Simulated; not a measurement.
Functionals compared on a constructed model of the (0001) surface of 4H silicon carbide, Si-terminated, (√3x√3)R30° B adatom at T4 (bottom of the slab: 3 H on 3 bottom sites), in the program (plane waves, PAW). The structure was relaxed with PBE; the other rows are single points on it. Cutoff 420 eV (500 eV for r2SCAN). HSE06 used the coarser mesh 4x4x1.

Model: 28-atom slab, 10.4 Å thick at the start with caps and adatoms (thin: gaps and levels are the slab's own), 6x6x1 mesh, Fermi-Dirac 0.025 eV, dipole correction, 6 atoms held, the rest relaxed; start symmetry kept, larger cells not searched; no spin, no spin-orbit, no U. In PBE it is, or lies within 0.01 eV a 1x1 cell of, the lowest of the 2 structures of its composition computed so far; subsurface sites and larger cells were not tried. These notes are the PBE run's.

```csv
functional,gap of the slab on its k-mesh (eV),highest filled level below the top vacuum level (eV),rough cost of the single point
PBE,2.42,6.08,–
r2SCAN,2.76,6.26,around 60 core-seconds (rough)
```

The program is a first-principles code.
